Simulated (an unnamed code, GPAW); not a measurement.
A GPAW input for a self-consistent single point of a sheet of TiS2 (3 atoms in the cell) (DFT PBE, plane waves, GPAW PAW datasets PBE (gpaw-data 1.0.1)):

```python
from ase import Atoms
from ase.units import GPa
from gpaw import GPAW

atoms = Atoms(['Ti', 'S', 'S'],
              cell=[[3.355274, 0.000000, 0.000000],
                    [-1.677637, 2.905752, 0.000000],
                    [0.000000, 0.000000, 16.783707]],
              positions=[[-0.001104, -0.012408, 8.429617],
                         [0.011733, 1.919563, 9.772683],
                         [1.667006, 0.998599, 6.973278]],
              pbc=True)

calc = GPAW(mode={'name': 'pw', 'ecut': 850},
            xc='PBE',
            kpts={'size': (8, 8, 1), 'gamma': True},
            occupations={'name': 'methfessel-paxton', 'width': 0.136, 'order': 0},
            nbands=-9,
            convergence={'density': 1e-05},
            symmetry={'symmorphic': False, 'tolerance': 0.0005},
            maxiter=120,
            txt='-')

atoms.calc = calc

energy = atoms.get_potential_energy()
print('Energy (eV):', round(energy, 6))
forces = atoms.get_forces()
print('Forces (eV/Ang):')
print(forces.round(5))
stress = atoms.get_stress()
print('Stress (GPa, Voigt):', (stress / GPa).round(4))
```

Write the same calculation as an input for the unnamed code.

One input that does it (others would too):

Unnamed-code input:
```yaml
# TiS2
crystal:
  lattice:
    - [3.355274, 0.000000, 0.000000]
    - [-1.677637, 2.905752, 0.000000]
    - [0.000000, 0.000000, 16.783707]
  atoms:
    - { symbol: Ti, position: [-0.002464, -0.004270, 0.502250] }
    - { symbol: S, position: [0.333801, 0.660608, 0.582272] }
    - { symbol: S, position: [0.668663, 0.343663, 0.415479] }
basis:
  ecutwfc: 420.0
kpoints:
  mp_grid:
    grid: [8, 8, 1]
hamiltonian:
  xc: pbe
  pseudopotentials:
    paw: { folder: ./paw }
    kind: paw
scf:
  occupations:
    method: gaussian
    width: 0.136
output:
  forces: true
  eigenvalues: true
  stress: true
```

Basis, cutoffs, solver keys and any potentials are the target program's own. This input uses DFT, PBE, plane waves, PAW files.

The starting cell was generated: these elements placed on a structure prototype, without a prior relaxation; it need not be a known phase or ordering of this composition. Its atoms were displaced at random. For this run, on top of that: lattice scaled in the plane by 0.98.
